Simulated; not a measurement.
Starting structure for the (100) surface of LaB6 in its 1x1 cell (cut with top plane B, bottom plane 4 B), outermost plane spacing 0.83 Å in the ideal cut.

```xyz
21
Lattice="4.1551 0.0000 0.0000 0.0000 4.1551 0.0000 0.0000 0.0000 27.5000" Properties=species:S:1:pos:R:3 pbc="T T T"
B      0.8302     2.0775     8.1410
B      2.0775     0.8302     8.1410
B      2.0775     3.3249     8.1410
B      3.3249     2.0775     8.1410
B      2.0775     2.0775     9.3884
La     0.0000     0.0000    10.2186
B      2.0775     2.0775    11.0488
B      0.8302     2.0775    12.2961
B      2.0775     0.8302    12.2961
B      2.0775     3.3249    12.2961
B      3.3249     2.0775    12.2961
B      2.0775     2.0775    13.5435
La     0.0000     0.0000    14.3737
B      2.0775     2.0775    15.2039
B      0.8302     2.0775    16.4512
B      2.0775     0.8302    16.4512
B      2.0775     3.3249    16.4512
B      3.3249     2.0775    16.4512
B      2.0775     2.0775    17.6985
La     0.0000     0.0000    18.5288
B      2.0775     2.0775    19.3590
```

Calculation: PBE (plane waves to 420 eV, PAW).

Model: 21-atom slab, B18La3, 11.2 Å thick at the start, 9x9x1 mesh, Fermi-Dirac 0.1 eV, dipole correction, all atoms relaxed; symmetry of the start imposed; no spin, no spin-orbit, no U.

Q: Which atoms move most when this structure relaxes, how far, and what energy is gained?

A: the energy falls by 0.38 eV. Moves over a fifth of the largest (Å, atoms counted from 1):

```json
[
 {"atom": "La6", "Δx": "0.00", "Δy": "0.00", "Δz": "-0.33"}
]
```

Path of the relaxation:

```tsv
step	E − E_final (eV)	largest force component (eV/Å)
1	0.377	1.579
2	0.078	0.823
3	0.011	0.321
4	0.000	0.064
5	0.000	0.027
6	0.000	0.001
```
